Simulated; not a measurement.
A frame of ab initio MD of hydrogenated a melt of silicon (Si$_{136}$H$_{10}$) on one leg of its quench (1378 K at the leg's start), 603 fs into this leg, kinetic temperature 1145 K, at a set volume. The leg lasts 0.6 ps and starts with fresh velocities, so the frame isn't in equilibrium. It is a model cell: composition and starting density were chosen by hand, and all elements were melted together.

```
H5Si68
1.0
   13.98296     0.00000     0.00000
    0.00000    13.98296     0.00000
    0.00000     0.00000    13.98296
Si H
136 10
Direct
  0.61488   0.56324   0.00248
  0.04983   0.08526   0.85788
  0.10953   0.54725   0.49907
  0.17449   0.33681   0.37618
  0.13036   0.54982   0.05275
  0.23018   0.33914   0.06804
  0.29207   0.45013   0.20316
  0.14308   0.32504   0.22726
  0.75979   0.67264   0.15889
  0.11216   0.71915   0.58644
  0.70659   0.40523   0.26770
  0.62611   0.94971   0.87272
  0.34195   0.47786   0.03131
  0.96884   0.04312   0.63869
  0.68041   0.67410   0.89537
  0.83573   0.69873   0.71647
  0.30845   0.82806   0.67123
  0.15091   0.45455   0.63397
  0.28233   0.57905   0.40099
  0.28191   0.84898   0.38094
  0.72338   0.02484   0.70940
  0.09107   0.77567   0.13613
  0.79459   0.36442   0.76903
  0.39064   0.66642   0.17479
  0.59571   0.32198   0.37755
  0.66631   0.11390   0.89063
  0.49520   0.65357   0.64871
  0.61847   0.14839   0.40565
  0.51552   0.54445   0.78291
  0.04571   0.40609   0.05076
  0.94629   0.68209   0.98747
  0.51526   0.83779   0.80012
  0.69708   0.82315   0.99533
  0.84427   0.28934   0.46787
  0.98707   0.39184   0.26886
  0.25303   0.54793   0.85882
  0.18353   0.93739   0.82495
  0.97123   0.47048   0.57587
  0.42566   0.83640   0.15094
  0.37452   0.75320   0.86092
  0.10991   0.18583   0.96800
  0.11628   0.45107   0.86075
  0.97700   0.17603   0.23128
  0.60331   0.83393   0.65931
  0.27389   0.20023   0.15658
  0.11431   0.79473   0.42934
  0.29633   0.93459   0.10513
  0.00937   0.13754   0.39398
  0.12428   0.70492   0.96553
  0.36913   0.43396   0.78248
  0.46546   0.27983   0.28961
  0.36087   0.20123   0.65599
  0.22726   0.28332   0.89275
  0.82407   0.22452   0.05709
  0.86836   0.01523   0.37854
  0.76281   0.00852   0.52208
  0.50706   0.42278   0.03052
  0.74264   0.86397   0.75059
  0.48829   0.36404   0.87383
  0.12320   0.84988   0.69482
  0.77519   0.52069   0.05512
  0.45844   0.42007   0.21155
  0.42069   0.09139   0.02483
  0.86288   0.09496   0.76742
  0.24265   0.96218   0.26614
  0.32363   0.40740   0.37469
  0.97412   0.18830   0.55389
  0.82669   0.22299   0.66505
  0.10654   0.95909   0.36726
  0.91311   0.99460   0.93627
  0.10974   0.14366   0.14133
  0.25494   0.09415   0.03206
  0.32826   0.10423   0.32324
  0.80813   0.70195   0.44449
  0.25952   0.32403   0.71401
  0.51381   0.19539   0.90698
  0.54130   0.56114   0.42156
  0.35793   0.94419   0.79786
  0.03346   0.55014   0.74817
  0.83906   0.52574   0.47109
  0.86558   0.82600   0.01566
  0.52865   0.89338   0.27974
  0.42942   0.92900   0.96372
  0.53895   0.01436   0.71641
  0.74635   0.09799   0.31095
  0.50784   0.05710   0.29486
  0.93375   0.51376   0.12626
  0.28524   0.95955   0.53588
  0.45548   0.61134   0.94338
  0.63425   0.41390   0.86248
  0.11723   0.11674   0.70214
  0.47387   0.41738   0.47334
  0.41123   0.65411   0.34201
  0.99017   0.29084   0.69350
  0.95577   0.68599   0.16251
  0.85752   0.24902   0.87980
  0.71720   0.35426   0.10586
  0.24285   0.11332   0.57892
  0.00272   0.90025   0.57498
  0.92667   0.74488   0.55888
  0.23223   0.60565   0.17909
  0.68586   0.57889   0.51456
  0.85079   0.40938   0.35960
  0.14723   0.64935   0.34208
  0.49914   0.77626   0.01280
  0.04848   0.95234   0.06390
  0.65357   0.64459   0.70187
  0.01247   0.74125   0.80824
  0.59416   0.24997   0.05319
  0.32021   0.64755   0.72343
  0.26291   0.82335   0.96018
  0.72864   0.00682   0.16264
  0.70071   0.86626   0.36601
  0.18284   0.14032   0.41821
  0.92857   0.02310   0.15307
  0.84576   0.61735   0.30985
  0.44004   0.81359   0.40068
  0.44016   0.49599   0.62241
  0.57128   0.53853   0.26401
  0.60860   0.97397   0.45606
  0.46765   0.17220   0.15480
  0.62197   0.78854   0.15479
  0.69155   0.14823   0.55258
  0.28379   0.55039   0.58066
  0.02189   0.31646   0.87910
  0.00005   0.56079   0.29998
  0.79392   0.83757   0.20144
  0.80131   0.25434   0.26418
  0.02645   0.35325   0.48339
  0.78222   0.07185   0.02125
  0.40915   0.11800   0.78488
  0.43518   0.78579   0.56144
  0.46839   0.96019   0.57211
  0.81538   0.59678   0.90416
  0.87336   0.53168   0.75037
  0.94785   0.90411   0.26809
  0.81644   0.92717   0.58895
  0.64590   0.76471   0.39222
  0.61259   0.99284   0.16489
  0.94277   0.82599   0.83290
  0.94170   0.22037   0.08371
  0.13422   0.74998   0.24013
  0.41836   0.25080   0.59295
  0.63741   0.12700   0.03816
  0.61624   0.19803   0.61205
  0.49171   0.63564   0.13808
```

The numbers are results of PBE, scalar-relativistic without spin-orbit coupling (plane waves to 420 eV, PAW), not measurements. Sampling: the zone centre alone; Fermi-Dirac width 0.1 eV; no spin polarisation. One k-point is coarse where levels lie close to the Fermi energy, as here: forces can move by some tenths of an eV/Å on a denser mesh.

**Question.** List the forces that the calculation returns.

**Answer.** 
| atom | Fx | Fy | Fz |
|---|---|---|---|
| Si1 | -0.21 | -1.21 | -0.33 |
| Si2 | 0.30 | -1.44 | -0.72 |
| Si3 | -0.55 | 0.80 | -0.47 |
| Si4 | -0.10 | -1.00 | 3.43 |
| Si5 | 0.35 | 1.02 | -0.81 |
| Si6 | 0.14 | 0.49 | -0.25 |
| Si7 | -0.37 | -0.27 | 0.44 |
| Si8 | -0.69 | -0.26 | -2.71 |
| Si9 | 0.32 | -0.54 | 0.46 |
| Si10 | -0.65 | -1.12 | -0.97 |
| Si11 | -0.71 | 0.18 | 0.38 |
| Si12 | 0.50 | -1.23 | 0.38 |
| Si13 | -0.32 | 0.77 | -0.75 |
| Si14 | 0.18 | 0.78 | 0.54 |
| Si15 | -1.80 | 1.80 | -0.83 |
| Si16 | 0.20 | 0.50 | -0.61 |
| Si17 | -0.68 | 0.38 | -0.35 |
| Si18 | 0.18 | -0.87 | 1.28 |
| Si19 | 0.07 | -1.39 | 1.64 |
| Si20 | -0.99 | 0.48 | 1.08 |
| Si21 | -1.16 | 0.10 | 0.48 |
| Si22 | 0.28 | 0.95 | -0.41 |
| Si23 | -0.57 | 0.51 | 0.03 |
| Si24 | 0.43 | 0.69 | 0.08 |
| Si25 | 0.44 | -0.15 | 0.75 |
| Si26 | 0.24 | 0.01 | 0.21 |
| Si27 | -0.50 | 0.31 | -0.27 |
| Si28 | -0.66 | -0.17 | -1.12 |
| Si29 | 1.08 | -0.30 | 0.89 |
| Si30 | 0.51 | -0.48 | -0.52 |
| Si31 | -0.24 | -0.14 | -0.49 |
| Si32 | -0.20 | 0.60 | 0.50 |
| Si33 | -0.98 | 0.14 | -0.83 |
| Si34 | 0.07 | -1.32 | 0.90 |
| Si35 | 0.27 | 0.64 | -0.71 |
| Si36 | 1.23 | 0.03 | 0.46 |
| Si37 | -0.03 | 0.53 | 1.09 |
| Si38 | -0.71 | 0.93 | 0.72 |
| Si39 | -0.06 | -0.39 | 0.63 |
| Si40 | 0.81 | -1.15 | -0.16 |
| Si41 | 0.35 | 0.19 | 0.80 |
| Si42 | -0.11 | 0.02 | 0.19 |
| Si43 | -1.41 | 0.56 | 0.51 |
| Si44 | -0.48 | -0.69 | -0.72 |
| Si45 | 1.19 | -0.14 | 1.57 |
| Si46 | 0.88 | -0.02 | 0.14 |
| Si47 | -0.63 | 0.05 | -0.76 |
| Si48 | -0.17 | -1.09 | -0.17 |
| Si49 | -0.43 | -0.08 | 0.30 |
| Si50 | -0.54 | 0.39 | -0.57 |
| Si51 | -1.27 | -0.79 | -0.18 |
| Si52 | -2.01 | -0.60 | 0.68 |
| Si53 | 0.07 | 0.90 | -0.66 |
| Si54 | 1.73 | 1.04 | -0.06 |
| Si55 | 0.86 | -0.07 | 1.07 |
| Si56 | 1.86 | -2.28 | 0.04 |
| Si57 | 0.15 | -0.06 | 0.42 |
| Si58 | 0.13 | -0.26 | 0.64 |
| Si59 | -1.64 | -1.76 | 0.29 |
| Si60 | -0.53 | -0.57 | 0.01 |
| Si61 | -0.27 | -0.16 | -0.04 |
| Si62 | 0.03 | 0.78 | -1.01 |
| Si63 | 0.19 | -0.30 | -1.48 |
| Si64 | 0.67 | -0.08 | 1.31 |
| Si65 | 0.05 | 0.57 | -0.16 |
| Si66 | 0.96 | 0.65 | 0.12 |
| Si67 | -0.33 | 0.58 | -0.73 |
| Si68 | -0.29 | 1.32 | -0.82 |
| Si69 | -0.98 | 0.04 | -0.18 |
| Si70 | 0.02 | -0.73 | 0.06 |
| Si71 | 0.22 | -0.50 | -0.87 |
| Si72 | -0.29 | -1.10 | -0.67 |
| Si73 | -0.04 | 0.22 | -0.95 |
| Si74 | -0.53 | 0.26 | 0.68 |
| Si75 | -0.66 | 0.26 | 0.69 |
| Si76 | -0.90 | -0.16 | -0.58 |
| Si77 | -0.03 | 0.38 | 0.39 |
| Si78 | 0.02 | 0.84 | -0.02 |
| Si79 | 1.43 | 0.36 | -0.16 |
| Si80 | -0.17 | 0.63 | 1.07 |
| Si81 | 0.11 | 1.22 | 0.29 |
| Si82 | 0.34 | -0.48 | -0.24 |
| Si83 | -0.01 | -0.08 | -0.38 |
| Si84 | -0.22 | -0.02 | 0.06 |
| Si85 | -0.13 | 0.80 | -1.32 |
| Si86 | -0.98 | 1.43 | -0.03 |
| Si87 | 0.38 | -0.34 | 0.36 |
| Si88 | 0.87 | -0.97 | -0.02 |
| Si89 | -0.56 | 0.52 | -0.30 |
| Si90 | 2.45 | 1.70 | -0.26 |
| Si91 | -0.86 | 0.17 | -0.21 |
| Si92 | -0.01 | -0.54 | -0.23 |
| Si93 | 1.54 | 0.89 | 0.38 |
| Si94 | 0.61 | 0.24 | 0.04 |
| Si95 | -0.99 | -0.79 | 0.18 |
| Si96 | -0.15 | 0.02 | 0.21 |
| Si97 | 0.63 | -0.13 | -0.30 |
| Si98 | -0.98 | 0.04 | -0.14 |
| Si99 | 0.27 | -0.88 | -0.30 |
| Si100 | 0.37 | 0.11 | 1.15 |
| Si101 | 0.05 | -0.38 | -0.05 |
| Si102 | 0.06 | 0.98 | 0.80 |
| Si103 | -0.64 | 0.06 | -1.20 |
| Si104 | -1.21 | 0.13 | -0.49 |
| Si105 | 0.49 | 0.03 | -0.37 |
| Si106 | 0.28 | -0.40 | -0.21 |
| Si107 | 0.86 | 0.14 | -0.26 |
| Si108 | 0.24 | -0.04 | -0.34 |
| Si109 | -0.47 | -0.69 | 0.43 |
| Si110 | -0.07 | 0.81 | 0.00 |
| Si111 | -1.09 | 1.00 | 0.12 |
| Si112 | -0.87 | -0.96 | 0.84 |
| Si113 | -0.54 | -1.75 | -0.64 |
| Si114 | 0.48 | 0.68 | 0.19 |
| Si115 | -0.35 | 0.71 | 0.37 |
| Si116 | -0.44 | 0.25 | -0.73 |
| Si117 | 0.17 | -1.03 | -0.51 |
| Si118 | -0.11 | -0.90 | 0.26 |
| Si119 | 0.71 | -0.48 | -1.23 |
| Si120 | -0.96 | 0.17 | 1.02 |
| Si121 | 1.04 | 0.39 | 1.58 |
| Si122 | 0.00 | -0.33 | -0.44 |
| Si123 | 0.42 | 1.81 | 1.27 |
| Si124 | -0.01 | 0.65 | -0.27 |
| Si125 | -0.31 | -0.68 | 0.34 |
| Si126 | 1.06 | -0.03 | -0.45 |
| Si127 | 0.41 | 1.43 | -0.11 |
| Si128 | 0.89 | -0.91 | -0.05 |
| Si129 | 0.50 | -1.47 | -0.79 |
| Si130 | -0.12 | -0.28 | -0.59 |
| Si131 | 1.04 | -0.98 | 0.73 |
| Si132 | 0.67 | 0.21 | 0.77 |
| Si133 | 0.16 | -0.30 | -0.70 |
| Si134 | 2.57 | -1.35 | 0.21 |
| Si135 | -1.51 | -0.94 | 0.54 |
| Si136 | 0.12 | -0.13 | 0.59 |
| H137 | -0.57 | 0.71 | -0.69 |
| H138 | 0.48 | 1.03 | -0.27 |
| H139 | 0.81 | -0.03 | -0.19 |
| H140 | 0.34 | -0.09 | 0.29 |
| H141 | -1.33 | 0.30 | -0.20 |
| H142 | 0.17 | 0.30 | -0.28 |
| H143 | 1.81 | 1.15 | -1.68 |
| H144 | -0.04 | 0.87 | -0.10 |
| H145 | -0.03 | -0.10 | 0.24 |
| H146 | -0.35 | -0.29 | 0.02 |
(forces in eV/Å)
